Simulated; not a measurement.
Starting geometry of a relaxation of a model of amorphous In18Ga18Zn18O70, as a machine-learned potential (CHGNet) left it. It is a model cell: composition and starting density were chosen by hand, and all elements were melted together. Formal charges leave 4 electrons over.

```
Ga9In9Zn9O35
1.0
   11.56028     0.00000     0.00000
    0.00000    11.56028     0.00000
    0.00000     0.00000    11.56028
In Ga Zn O
18 18 18 70
Direct
  0.58596   0.01722   0.95970
  0.37807   0.11108   0.57595
  0.28354   0.27736   0.89076
  0.89429   0.09393   0.46384
  0.01317   0.03974   0.93541
  0.05921   0.69754   0.48470
  0.56539   0.00541   0.28521
  0.83884   0.02977   0.15160
  0.69515   0.75479   0.15174
  0.75613   0.32040   0.31878
  0.90598   0.61519   0.72674
  0.84403   0.83001   0.38587
  0.52983   0.25937   0.08044
  0.07784   0.17887   0.66714
  0.25148   0.39875   0.15132
  0.79898   0.56834   0.46456
  0.45140   0.55283   0.98466
  0.89634   0.53952   0.19078
  0.21885   0.81352   0.01115
  0.06866   0.43879   0.34666
  0.29663   0.01716   0.84806
  0.55407   0.46175   0.48176
  0.39545   0.82326   0.58000
  0.62822   0.62112   0.72761
  0.41342   0.27144   0.33298
  0.32668   0.06489   0.12719
  0.56013   0.50694   0.22963
  0.78963   0.34100   0.63422
  0.79303   0.26816   0.03303
  0.10376   0.44466   0.70284
  0.08783   0.94470   0.23898
  0.02905   0.22993   0.16413
  0.32764   0.58962   0.37301
  0.55855   0.22595   0.76996
  0.00526   0.35169   0.93063
  0.40547   0.45495   0.71500
  0.76107   0.50833   0.96652
  0.56480   0.74207   0.41245
  0.63204   0.92448   0.66972
  0.91401   0.89871   0.66525
  0.12065   0.68317   0.22817
  0.75634   0.84433   0.87846
  0.45162   0.79165   0.84470
  0.41880   0.76604   0.14731
  0.25652   0.38905   0.49907
  0.15209   0.94230   0.52196
  0.30669   0.86159   0.34088
  0.17410   0.55974   0.90871
  0.17851   0.15453   0.37345
  0.62420   0.17813   0.49837
  0.24897   0.65267   0.65507
  0.09547   0.80593   0.78540
  0.96099   0.76639   0.01329
  0.81862   0.13296   0.77286
  0.25639   0.50715   0.74875
  0.70831   0.00107   0.79989
  0.88441   0.20826   0.61444
  0.32820   0.78684   0.71997
  0.49979   0.58138   0.36854
  0.32234   0.95072   0.50678
  0.89172   0.41701   0.03557
  0.72117   0.48043   0.23597
  0.90327   0.78625   0.79926
  0.55086   0.36225   0.33436
  0.90622   0.44082   0.36114
  0.81670   0.94482   0.53429
  0.50372   0.54289   0.80472
  0.11376   0.30554   0.05064
  0.61019   0.77309   0.77105
  0.11071   0.71104   0.93075
  0.67953   0.34713   0.51147
  0.83252   0.65948   0.06508
  0.49248   0.13065   0.39392
  0.29160   0.68569   0.24832
  0.30693   0.22907   0.45578
  0.63508   0.57857   0.56957
  0.72325   0.91710   0.24676
  0.71115   0.12552   0.05993
  0.35751   0.71073   0.97089
  0.08905   0.50961   0.19640
  0.28781   0.45063   0.97389
  0.75255   0.56794   0.81315
  0.45942   0.43124   0.12236
  0.16605   0.92676   0.89262
  0.86788   0.23340   0.18524
  0.74177   0.14903   0.37903
  0.09202   0.82345   0.12721
  0.70910   0.27823   0.75950
  0.54764   0.85024   0.54488
  0.41264   0.44527   0.55651
  0.01780   0.49079   0.84004
  0.44260   0.96020   0.85205
  0.09553   0.28442   0.30090
  0.35138   0.23394   0.18257
  0.41104   0.30166   0.75661
  0.94002   0.97814   0.30890
  0.13656   0.84530   0.37306
  0.07709   0.09297   0.49871
  0.31591   0.42424   0.32640
  0.88853   0.92289   0.00322
  0.25363   0.10202   0.71420
  0.08078   0.60474   0.65134
  0.47359   0.84757   0.29982
  0.96238   0.68469   0.31279
  0.87012   0.47432   0.61077
  0.22812   0.03229   0.26224
  0.51408   0.18354   0.91670
  0.66722   0.36650   0.01186
  0.54623   0.64335   0.12913
  0.11809   0.29563   0.81016
  0.97648   0.04466   0.75596
  0.07521   0.83788   0.62267
  0.54886   0.12251   0.64120
  0.88168   0.70961   0.54153
  0.27501   0.11824   0.97725
  0.71757   0.70336   0.34350
  0.32460   0.90272   0.09344
  0.90782   0.21097   0.92367
  0.11439   0.34420   0.58010
  0.49438   0.06908   0.12830
  0.03501   0.07135   0.12146
  0.15966   0.54372   0.43027
  0.64321   0.85020   0.00796
  0.32626   0.69378   0.50295
```

Computed with PBE, scalar-relativistic without spin-orbit coupling (plane waves to 420 eV, PAW). Sampling: the zone centre alone; Fermi-Dirac width 0.02 eV; no spin polarisation. The cell may change its volume and shape.

Cut-offs for bonds: In-In 3.12 Å, In-Ga 2.90 Å, In-Zn 2.90 Å, In-O 2.80 Å, Ga-Ga 2.68 Å, Ga-Zn 2.68 Å, Ga-O 2.58 Å, Zn-Zn 2.68 Å, Zn-O 2.60 Å, O-O 1.58 Å. Two cations that share two anions don't count as bonded, nor two that share one unless they lie closer than In-In 3.04 Å, In-Ga 2.82 Å, In-Zn 2.82 Å, Ga-Ga 2.61 Å, Ga-Zn 2.61 Å, Zn-Zn 2.61 Å.

Question: What does the relaxation do?

Answer: The energy falls by 28 meV/atom in 56 steps, and the largest force component goes from 0.45 to 0.029 eV/Å. The run converged. The volume changes by +4.7 %, to 1617.8 Å³ (the energy change holds a step of up to some meV/atom where a fresh plane-wave basis is taken at the new cell). Stress components of up to 0.1 GPa stay. Mean coordination at one set of cut-offs (metal atoms count anions alone where O, N, F or Cl are present): In 5.50 to 5.17, Ga 4.56 to 4.44, Zn 4.39 to 4.39, O 3.71 to 3.60.

Question: How do the atoms move (Å, apart from the cell's own change and a common shift)?

Answer: 
| atom | dx | dy | dz |
|---|---|---|---|
| Zn37 | -0.40 | -1.05 | -0.76 |
| O110 | -0.20 | -1.07 | 0.65 |
| Zn44 | 0.56 | 0.98 | -0.58 |
| In15 | -0.59 | 0.96 | 0.12 |
| O122 | -0.62 | -0.48 | 0.73 |
| In13 | -0.61 | 0.51 | -0.59 |
| O105 | 0.43 | -0.45 | 0.70 |
| O91 | 0.57 | -0.73 | 0.06 |
| O81 | -0.30 | 0.71 | 0.25 |
| O80 | -0.69 | -0.08 | 0.38 |
| O95 | 0.31 | -0.17 | -0.70 |
| O65 | -0.41 | -0.07 | 0.64 |
| Zn52 | 0.68 | -0.15 | -0.20 |
| Zn51 | 0.49 | -0.44 | -0.27 |
| Zn47 | 0.29 | 0.57 | -0.29 |
| O74 | -0.45 | -0.43 | -0.30 |
| Zn41 | -0.08 | 0.60 | 0.32 |
| O104 | 0.22 | 0.31 | 0.54 |
| In18 | -0.26 | -0.19 | -0.55 |
| Ga20 | -0.53 | -0.07 | 0.32 |
| In7 | 0.46 | 0.23 | -0.34 |
| In3 | -0.34 | 0.11 | 0.49 |
| O102 | -0.18 | 0.06 | 0.57 |
| O97 | 0.40 | 0.34 | -0.30 |
| O120 | 0.02 | -0.55 | -0.20 |
| In6 | -0.16 | -0.29 | 0.48 |
| O85 | -0.06 | 0.58 | 0.00 |
| O114 | -0.19 | -0.42 | 0.36 |
| O119 | 0.34 | -0.32 | 0.34 |
| O94 | 0.55 | -0.15 | -0.05 |
| O61 | -0.25 | 0.03 | -0.49 |
| Zn39 | -0.47 | 0.20 | 0.07 |
| O72 | 0.36 | 0.29 | 0.22 |
| O99 | -0.39 | 0.33 | 0.01 |
| O93 | -0.37 | -0.02 | 0.36 |
| O79 | 0.21 | 0.45 | 0.06 |
| O106 | 0.01 | 0.50 | -0.05 |
| O78 | 0.08 | -0.27 | 0.41 |
| Zn42 | -0.33 | -0.24 | -0.27 |
| Ga30 | -0.37 | 0.03 | -0.30 |
| In17 | -0.27 | 0.36 | 0.13 |
| O71 | 0.18 | -0.39 | 0.13 |
| Ga22 | -0.35 | 0.22 | -0.15 |
| O90 | -0.25 | 0.35 | 0.02 |
| Zn38 | 0.02 | 0.36 | -0.22 |
| In16 | -0.27 | 0.21 | -0.24 |
| In5 | 0.41 | 0.06 | -0.03 |
| O117 | -0.20 | 0.09 | 0.35 |
| O108 | -0.13 | -0.28 | 0.27 |
| O66 | 0.38 | -0.13 | 0.05 |
| Zn54 | 0.20 | -0.34 | 0.10 |
| Ga25 | 0.32 | -0.24 | -0.03 |
| O103 | 0.22 | 0.23 | -0.22 |
| Ga29 | -0.20 | -0.26 | 0.20 |
| O124 | -0.30 | 0.04 | -0.23 |
| O100 | 0.30 | 0.16 | -0.16 |
| O68 | -0.12 | 0.28 | 0.21 |
| Zn53 | 0.04 | 0.17 | -0.33 |
| Ga31 | 0.23 | 0.27 | -0.09 |
| Ga36 | -0.16 | -0.31 | 0.09 |
| Zn48 | -0.19 | 0.06 | -0.30 |
| O118 | -0.33 | -0.11 | 0.05 |
| Ga24 | -0.23 | -0.26 | 0.05 |
| O109 | 0.29 | 0.04 | -0.18 |
| O92 | 0.18 | -0.03 | -0.30 |
| In8 | 0.28 | -0.18 | -0.05 |
| O83 | -0.05 | 0.33 | -0.03 |
| Ga35 | -0.14 | -0.31 | 0.02 |
| O69 | -0.16 | -0.28 | -0.06 |
| Ga23 | -0.25 | 0.04 | -0.20 |
| Ga33 | 0.03 | 0.15 | -0.28 |
| In11 | -0.27 | -0.07 | 0.15 |
| Ga27 | 0.12 | 0.21 | -0.20 |
| O84 | 0.30 | -0.03 | -0.07 |
| O121 | -0.03 | 0.31 | 0.01 |
| O57 | 0.05 | -0.23 | 0.20 |
| O67 | -0.18 | -0.22 | 0.12 |
| O107 | 0.23 | -0.10 | -0.18 |
| O76 | -0.05 | -0.30 | -0.02 |
| O73 | 0.27 | -0.06 | -0.13 |
| Zn40 | 0.14 | -0.19 | 0.19 |
| Zn49 | -0.03 | 0.26 | 0.15 |
| O82 | -0.26 | -0.11 | 0.09 |
| O63 | -0.25 | -0.11 | 0.12 |
| O88 | -0.04 | 0.28 | 0.09 |
| Zn50 | 0.21 | -0.21 | -0.02 |
| O86 | 0.23 | -0.14 | -0.10 |
| In14 | 0.17 | -0.18 | 0.15 |
| O77 | 0.24 | -0.09 | -0.09 |
| O113 | 0.13 | -0.22 | -0.08 |
| O58 | -0.08 | -0.21 | -0.15 |
| Ga28 | 0.18 | -0.20 | 0.03 |
| Ga32 | -0.09 | 0.19 | 0.16 |
| O62 | 0.02 | 0.14 | 0.21 |
| O75 | 0.20 | 0.12 | -0.08 |
| In9 | 0.16 | 0.04 | -0.18 |
| O111 | 0.13 | -0.20 | 0.00 |
| Ga21 | 0.22 | 0.09 | -0.04 |
| In10 | -0.07 | 0.02 | 0.23 |
| Zn43 | -0.08 | 0.02 | -0.21 |
| O59 | -0.04 | 0.16 | -0.15 |
| O89 | -0.19 | -0.10 | 0.05 |
| In1 | 0.18 | 0.09 | -0.08 |
| Ga34 | 0.11 | -0.02 | -0.18 |
| O70 | 0.14 | 0.11 | -0.12 |
| O96 | 0.21 | 0.04 | -0.03 |
| O116 | 0.03 | 0.20 | 0.05 |
| In12 | 0.16 | 0.10 | -0.07 |
| O87 | -0.04 | 0.19 | -0.03 |
| In2 | 0.07 | 0.17 | -0.02 |
| O64 | -0.02 | 0.08 | 0.16 |
| Ga26 | 0.14 | 0.10 | 0.01 |
| In4 | 0.13 | -0.09 | 0.07 |
| O101 | 0.15 | -0.08 | -0.01 |
| Zn46 | -0.02 | -0.06 | -0.15 |
| O112 | 0.11 | -0.09 | -0.07 |
| O115 | 0.10 | -0.09 | 0.07 |
| O98 | 0.13 | -0.06 | 0.06 |
| O56 | 0.02 | -0.15 | -0.04 |
| Zn45 | -0.09 | 0.02 | -0.11 |
| O123 | -0.10 | 0.06 | -0.05 |
| O55 | -0.02 | -0.02 | -0.11 |
| O60 | 0.03 | 0.10 | -0.03 |
| Ga19 | 0.02 | 0.09 | 0.05 |
